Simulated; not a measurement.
Start of a relaxation of fcc Al (1 1 0) on zinc-blende InP (0 0 1) (film strained to the substrate, started from cuts of the bulks and a machine-learned relaxation), prepared with a machine-learned potential:

```xyz
46
Lattice="8.4287 0.0000 0.0351 0.0000 4.2144 -0.0349 -3.3885 -0.2465 28.1922" Properties=species:S:1:pos:R:3 pbc="T T T"
In     4.2818    -0.2136     5.3364
In     0.0658    -0.2774     5.3357
In     6.4200     1.6842     2.3369
In     2.1813     1.7156     2.3497
In     4.2119    -0.0774    11.3250
In     0.0091    -0.0767    11.2754
In     6.3496     1.9716     8.3204
In     2.1541     1.9829     8.2997
In     6.2501     2.1429    14.2821
In     1.9496     2.1455    14.2716
P      4.3097     1.8602     3.8056
P      0.0801     1.8053     3.8277
P      2.1163    -0.4721     0.8654
P      6.7319    -0.4957     0.8750
P      4.2413     2.0163     9.8183
P      0.0307     2.0170     9.7750
P      2.1728    -0.1477     6.8230
P      6.3743    -0.1550     6.8441
P      4.1005     2.0983    15.6754
P     -0.1301     1.6444    16.2005
P      2.0782     0.0053    12.8143
P      6.3218     0.0023    12.8222
Al     5.4652     2.6189    18.9082
Al    -0.1584     2.7485    18.4390
Al     2.6619     2.6236    18.8266
Al    -1.7825     0.5217    17.4877
Al     1.5001     0.5199    17.5061
Al     4.0813    -0.0064    16.8991
Al     2.5709     2.6887    21.5579
Al     5.3843     2.6839    21.7013
Al    -0.2358     2.6612    21.4241
Al     4.0054     0.5388    20.1008
Al    -1.6073     0.5398    20.2187
Al     1.1679     0.5518    20.2022
Al    -0.3025     2.7373    24.2254
Al     2.5625     2.7717    24.3008
Al     5.3362     2.8347    24.6013
Al     1.1393     0.6080    23.0107
Al     3.9563     0.6158    22.9753
Al    -1.6934     0.6076    23.0287
Al    -3.1713     3.3119    27.6088
Al    -0.3017     2.8217    26.9794
Al     2.3731     2.7954    27.0030
Al    -1.7269     0.7681    25.8367
Al     1.0780     0.6583    25.7838
Al     3.8973     0.7600    25.8413
```

Calculation: PBE (plane waves to 420 eV, PAW). Spin–orbit coupling is left out; the runs are not spin-polarised. Its k-point mesh 3×6×1, Fermi–Dirac width 0.05 eV.

Held fixed: cell quantities a, b, gamma; free forces relaxed under 0.04 eV/Å.

**Question.** What does it relax into, and how much energy is released?

**Answer.** The energy falls by 0.690 eV, and the end has space group P1.

```xyz
46
Lattice="8.4287 0.0000 0.0344 0.0004 4.2126 -0.1278 -3.3913 -0.8662 28.3494" Properties=species:S:1:pos:R:3 pbc="T T T"
In     4.2167    -0.6074     5.3945
In     0.0230    -0.6065     5.4553
In     6.3757     1.4108     2.4176
In     2.0851     1.4077     2.3560
In     4.2054    -0.4320    11.4354
In    -0.0200    -0.4147    11.3261
In     6.2970     1.5917     8.3455
In     2.1300     1.5910     8.3480
In     6.3234     1.7602    14.3370
In     2.0309     1.7836    14.2893
P      4.2146     1.4529     3.8277
P      0.0265     1.4552     3.9139
P      1.9697    -0.7454     0.9199
P      6.6244    -0.7401     1.0340
P      4.2142     1.6302     9.8754
P     -0.0136     1.6448     9.7833
P      2.1385    -0.5605     6.9262
P      6.3033    -0.5605     6.9201
P      4.1605     1.9323    15.7469
P     -0.0226     1.6601    16.0374
P      2.0417    -0.3690    12.8644
P      6.3465    -0.3885    12.9062
Al     5.4976     2.2470    18.7261
Al    -0.1466     2.3489    18.5890
Al     2.6690     2.2248    18.7177
Al    -1.5841     0.1447    17.4479
Al     1.3490     0.0722    17.4099
Al     4.1087    -0.1118    17.0947
Al     2.6415     2.3546    21.5369
Al     5.4117     2.3440    21.6067
Al    -0.1782     2.3686    21.5007
Al     4.0620     0.1884    20.1204
Al    -1.5627     0.2119    20.2508
Al     1.2483     0.2143    20.2158
Al    -0.2839     2.4158    24.3500
Al     2.5976     2.4343    24.3780
Al     5.3473     2.4369    24.5696
Al     1.2060     0.2761    23.0912
Al     4.0054     0.2897    23.1435
Al    -1.6547     0.2748    23.1175
Al    -3.3205     2.5588    27.6708
Al    -0.2986     2.5156    27.0956
Al     2.3454     2.5163    27.1051
Al    -1.7328     0.3726    25.9883
Al     1.0783     0.3729    25.9416
Al     3.9598     0.3888    26.1197
```
